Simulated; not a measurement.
## Be, thickness series

Consider Be in the hcp (Mg type) structure (space group P6_3/mmc, No. 194; a = 2.264 Å, c = 3.561 Å). Axes: x lies along a and z along c of the hexagonal cell.

Free-standing slabs (1 atom(s) a layer) normal to the z axis with 15 Å of vacuum; in-plane cell held at bulk.

Method: PBE/PAW, no spin-orbit coupling, earlier PAW set.

Notes on the quantities. excess energy per area of both faces: slab less bulk energy over the cell's area: twice a surface energy; uncertain by up to 0.3 J/m²; layer's space group: with vacuum.

| variant | shortest interatomic distance | thickness between the outermost nuclei | excess energy per area of both faces | layer's space group |
|---|---|---|---|---|
| base | 4.174 bohr | – | – | – |
| 1 layer | 4.279 bohr | – | – | P6/mmm (No. 191) |
| 2 layers | 4.279 bohr | 1.87 Å | 3.4 J/m² | P-3m1 (No. 164) |
| 3 layers | … | 3.69 Å | 3.6 J/m² | P-6m2 (No. 187) |
| 4 layers | 4.224 bohr | 5.50 Å | 3.5 J/m² | P-3m1 (No. 164) |
| 5 layers | 4.219 bohr | 7.29 Å | 3.6 J/m² | P-6m2 (No. 187) |
| 6 layers | 4.209 bohr | 9.07 Å | 3.6 J/m² | P-3m1 (No. 164) |
| 7 layers | 4.199 bohr | 10.87 Å | 3.6 J/m² | P-6m2 (No. 187) |

### Question
Fill in the withheld entries from the trend.

### Answer

- 3 layers, shortest interatomic distance: 4.274 bohr

The excess energy carries the mismatch between the slab's and the bulk's meshes. No phonon test of stability was made.
